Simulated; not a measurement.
Start from an 8-atom supercell of ZrN in the rock salt structure (space group Fm-3m, No. 225; a = 4.5865 Å) at its relaxed geometry.

Method: r2SCAN (PAW, scalar-relativistic without spin-orbit coupling), earlier PAW set.

For the base:

Pressure: 0.0 GPa

Modification: a neutral Li interstitial (started 1.79 Å from the nearest host atom), atoms relaxed at fixed cell, starting from a slightly rattled geometry.

Q: Estimate the effect on the final site of the added atom and pressure.

A: The final site of the added atom amounts to 4 N at 1.86 Å (tetrahedral); the pressure goes from zero to 19.0 GPa.

In so small a cell the defect repeats every few ångströms: this is an ordered compound, not a dilute defect. The final runs are not spin-polarised. An odd electron count without spin: LiZr4N4 and ZrN. The defect cell is not spin-polarised.
